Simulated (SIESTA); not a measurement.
```
KMg6Cd
1.0
    5.28674     0.00000     0.00000
    0.00000     3.36043     5.74281
    0.00000    -3.36043     5.74281
K Mg Cd
1 6 1
Direct
  0.00000   0.83158   0.83158
  0.00000   0.33561   0.82843
  0.00000   0.82843   0.33561
  0.00000   0.33673   0.33673
  0.50000   0.18714   0.65690
  0.50000   0.65690   0.18714
  0.50000   0.16693   0.16693
  0.50000   0.65669   0.65669
```

Method: SIESTA with GGA PBEsol, numerical atomic orbitals DZP, PseudoDojo PBEsol standard norm-conserving potentials (rewritten from UPF to PSML).

The set-up and first iterations of a SIESTA log for KMg6Cd (Amm2, 8 atoms in the cell):

```
reinit: Reading from file input.fdf

reinit: System Name: KMg6Cd
reinit: System Label: KMg6Cd

coor:   Atomic-coordinates input format  =     Cartesian coordinates
coor:                                          (in units of alat)

siesta: Atomic coordinates (Bohr) and species
siesta:      0.00000  -0.00000  18.04916  1        1
siesta:      0.00000  -3.12955  12.63255  2        2
siesta:      0.00000   3.12955  12.63255  2        3
siesta:      0.00000  -0.00000   7.30861  2        4
siesta:      4.99525  -2.98311   9.15980  2        5
siesta:      4.99525   2.98311   9.15980  2        6
siesta:      4.99525   0.00000   3.62316  2        7
siesta:      4.99525  -0.00000  14.25323  3        8

siesta: System type = bulk

initatomlists: Number of atoms, orbitals, and projectors:      8    82    84

siesta: ******************** Simulation parameters ****************************
redata: Spin configuration                          = none
   [... lines left out ...]
diag: Parallel block-size                           = 64
diag: Parallel distribution                         =     1 x     1
diag: Used triangular part                          = Lower
diag: Absolute tolerance                            =  0.100E-15
diag: Orthogonalization factor                      =  0.100E-05
diag: Memory factor                                 =  1.0000

superc: Internal auxiliary supercell:     5 x     5 x     5  =     125
superc: Number of atoms, orbitals, and projectors:   1000  10250  10500

                        Begin CG opt. move =      0

superc: Internal auxiliary supercell:     5 x     5 x     5  =     125
superc: Number of atoms, orbitals, and projectors:   1000  10250  10500

outcell: Unit cell vectors (Ang):
        5.286740    0.000000    0.000000
        0.000000    3.360427    5.742806
        0.000000   -3.360427    5.742806

outcell: Cell vector modules (Ang)   :    5.286740    6.653743    6.653743
outcell: Cell angles (23,13,12) (deg):     60.6684     90.0000     90.0000
outcell: Cell volume (Ang**3)        :    204.0500
new_DM -- step:     1
Initializing Density Matrix...

Attempting to read DM from file... Failed...
DM filled with atomic data:

InitMesh: MESH = 60 x 72 x 72 = 311040
InitMesh: Mesh cutoff (required, used) =   350.000   355.982 Ry

stepf: Methfessel-Paxton step function
       Using Hermite-Gauss polynomials of order  0
        iscf     Eharris(eV)        E_KS(eV)     FreeEng(eV)     dDmax    Ef(eV) dHmax(eV)
   scf:    1   -15232.535691   -15258.222573   -15258.236274  1.106925 -3.247344 10.133396
   scf:    2   -15260.714186   -15259.663856   -15259.678922  0.206882 -3.293579  4.181254
   scf:    3   -15260.224737   -15260.010916   -15260.026293  0.152978 -3.337872  1.537166
   scf:    4   -15260.062138   -15260.051010   -15260.065722  0.080905 -3.377432  0.614201
   scf:    5   -15260.061871   -15260.059806   -15260.074871  0.032281 -3.380273  0.172164
```

Problem. The run relaxes atoms and cell by conjugate gradients, in at most 40 steps, to a force tolerance of 0.02 eV/Å and a stress tolerance of 0.05 GPa. How does the run end?

Solution. The relaxation used up its steps and ended unconverged: the pressure is near zero, but force components of up to 0.14 eV/Å and stress components of up to 0.18 GPa remain, both above the tolerances. It gives no final result for the task that was set. The log goes on:

```
   [... 2 lines left out ...]
   scf:    8   -15260.060904   -15260.061036   -15260.076194  0.002194 -3.384683  0.049397
   scf:    9   -15260.061130   -15260.061090   -15260.076233  0.001253 -3.384969  0.013786
   scf:   10   -15260.061093   -15260.061093   -15260.076236  0.000559 -3.385166  0.001727
   scf:   11   -15260.061091   -15260.061092   -15260.076236  0.000067 -3.385226  0.000290
SCF Convergence by DM+H criterion
max |DM_out - DM_in|         :     0.0000670244
max |H_out - H_in|      (eV) :     0.0002900316
SCF cycle converged after 11 iterations

Using DM_out to compute the final energy and forces

siesta: E_KS(eV) =           -15260.0611

siesta: E_KS - E_eggbox =    -15260.0611

siesta: Atomic forces (eV/Ang):
     1   -0.000000   -0.000000   -0.118751
     2   -0.000000    0.062892    0.080436
     3   -0.000000   -0.062892    0.080436
     4   -0.000000    0.000000   -0.017876
     5   -0.000000   -0.158155   -0.038374
     6   -0.000000    0.158155   -0.038374
     7   -0.000000   -0.000000   -0.050050
     8   -0.000000    0.000000    0.118051
   Tot   -0.000000    0.000000    0.015498
   Max    0.158155
   Res    0.066044    sqrt( Sum f_i^2 / 3N )
   Max    0.158155    constrained

Stress tensor Voigt[x,y,z,yz,xz,xy] (kbar):      -33.58      -17.12      -16.15        0.00        0.00        0.00
   [... lines left out ...]
siesta: Pressure (static):         22.28569537  kBar
siesta: Pressure (total):         22.28569537  kBar
No target stress found, assuming hydrostatic MD.TargetPressure.
Target stress (kBar)
outcell: Cell volume (Ang**3)        :    216.9734
        iscf     Eharris(eV)        E_KS(eV)     FreeEng(eV)     dDmax    Ef(eV) dHmax(eV)
siesta: Pressure (static):         -0.08481839  kBar
siesta: Pressure (total):         -0.08481839  kBar
outcell: Cell volume (Ang**3)        :    216.9734
siesta: FreeEng =    -15260.518465
   [... lines left out ...]

siesta: Constrained stress tensor (static) (eV/Ang**3):
siesta:    -0.001115    0.000000   -0.000000
siesta:     0.000000    0.001027   -0.000000
siesta:    -0.000000   -0.000000    0.000246

siesta: Cell volume =        216.973434 Ang**3

siesta: Pressure (static):
siesta:                Solid            Molecule  Units
siesta:          -0.00000058          0.00001288  Ry/Bohr**3
siesta:          -0.00005294          0.00118228  eV/Ang**3
siesta:          -0.08481839          1.89421639  kBar
```

The starting cell comes from a database of computed structures (which also holds hypothetical and non-ambient phases and stackings), without a prior relaxation at this level. Its lattice was rescaled by a random factor within 2.5 % of one. Values carry the incompleteness of an atom-centred basis.

The run was DFT, GGA PBEsol, numerical atomic orbitals DZP, PseudoDojo PBEsol standard norm-conserving potentials (rewritten from UPF to PSML). Main settings of its input:

```
setting                                     value
---------------------  --------------------------
XC.functional                                 GGA
XC.authors                                 PBEsol
potentials             PseudoDojo PBEsol standard
PAO.BasisSize                                 DZP
PAO.EnergyShift                          0.005 Ry
MeshCutoff                                 350 Ry
kgrid.MonkhorstPack                         4 3 3
OccupationFunction                             MP
OccupationMPOrder                               0
ElectronicTemperature                     0.05 eV
MaxSCFIterations                              150
SCF.Mixer.Method                            Pulay
```
